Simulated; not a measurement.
Take Pb in the fcc (Cu type) structure (space group Fm-3m, No. 225; a = 5.040 Å; relaxed with 0.1 eV smearing) as the base. Axes: x, y, z lie along the cube axes.

Computed with PBE, no spin-orbit coupling.

A first run, uniaxial strain ε_yy = −1.69 %, gives secant values C11 ≈ 50 GPa and C12 ≈ 37 GPa from its stress. A second run applies biaxial strain −1.96 %, plane normal [001], relaxed out of plane.

What does linear elasticity predict for −ε⊥/ε∥ in the second run, and what does the run give?

Linear elasticity: 2 C12/C11 = 1.48. The run gives 1.54; any difference comes from nonlinear terms at these strains and numerical noise.

Whether these cells are dynamically stable was not tested.
